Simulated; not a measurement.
TiCo3: response to strain

Start from TiCo₃ in the Cu3Au type structure (space group Pm-3m, No. 221; a = 3.5291 Å; weakly magnetic (sensitive to the mesh); relaxed with 0.1 eV smearing). Axes: x, y, z lie along the cube axes.

Strains are applied to the cell and any free atomic positions relax.

Method: PBEsol, without spin-orbit coupling.

Q: Only one of these ends up magnetic. Which?
A) uniaxial strain ε_yy = −3.49 %
B) isotropic strain −0.70 %
C) isotropic strain −3.32 %
D) uniaxial strain ε_zz = +2.01 %

A: D, uniaxial strain ε_zz = +2.01 %. Computed: isotropic strain −3.32 %: non-magnetic; uniaxial strain ε_yy = −3.49 %: non-magnetic; uniaxial strain ε_zz = +2.01 %: ferrimagnetic; isotropic strain −0.70 %: non-magnetic

Other magnetic orders, which the real material may have, were not ruled out. Whether these cells are dynamically stable was not tested. Starting moments died away, wholly or in part, for isotropic strain −3.32 %, the base, uniaxial strain ε_yy = −3.49 % and isotropic strain −0.70 %; another magnetic solution may exist.
